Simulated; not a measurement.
## Gd: element substitutions

Start from Gd in the hcp (Mg type) structure (space group P6_3/mmc, No. 194; a = 3.566 Å, c = 5.695 Å; ferromagnetic).

Each row replaces one element on all its sites; cell and atoms are relaxed.

All numbers come from PBEsol, no spin-orbit coupling.

| variant | density | c/a ratio | shortest interatomic distance |
|---|---|---|---|
| base | 8.33 g/cm³ | 1.597 | 3.514 Å |
| Gd → Al | 2.75 g/cm³ | 1.667 | 2.827 Å |
| Gd → Sc | 3.16 g/cm³ | 1.552 | 3.169 Å |
| Gd → Tb | 9.14 g/cm³ | 1.606 | 3.424 Å |
| Gd → Li | 0.57 g/cm³ | 1.625 | 3.052 Å |

The magnetic state is the one reached from the starting moments; the real material's order can differ, and small cells can't hold many antiferromagnetic ones. The 4f electrons are in the valence with no U and their state was not checked, so volumes and moments can be off. No phonon test of stability was made. For Al in this form, whether it has been made was not checked. Spin-polarised in the final run: base and Tb; the other runs are not. This is not the structure that Al has at room temperature and ambient pressure. This is not the structure that Li has at room temperature and ambient pressure.
